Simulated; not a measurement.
Results of rVV10 (PAW) for antifluorite Li2Te.

Numerical settings: plane-wave cutoff 520 eV, 10×10×10 k mesh, Fermi–Dirac smearing 0.01 eV, scalar-relativistic PAW data made under PBE.

Cell (relaxed at this level):

Space group Fm-3m (No. 225); a = 6.523 Å, b = 6.523 Å, c = 6.523 Å, α = 90.00°, β = 90.00°, γ = 90.00°

```
atom  site  symmetry       x       y       z
----  ----  --------  ------  ------  ------
Li      8c      -43m  0.2500  0.2500  0.2500
Te      4a      m-3m  0.0000  0.0000  0.0000
```
(The calculation used a cell of 3 atoms; values per cell refer to that cell.)

Question: Predict the bulk modulus, band gap, smallest direct gap on the k points sampled and pressure derivative B′ of the bulk modulus.

Answer: 
* **bulk modulus**: 26.4 GPa
* **band gap**: 2.40 eV
* **smallest direct gap on the k points sampled**: 3.02 eV
* **pressure derivative B′ of the bulk modulus**: 3.9

Spin–orbit coupling is not included; with these elements it can move the gap by several tenths of an eV or more.

The computed numbers hold no vibrational or temperature effects.
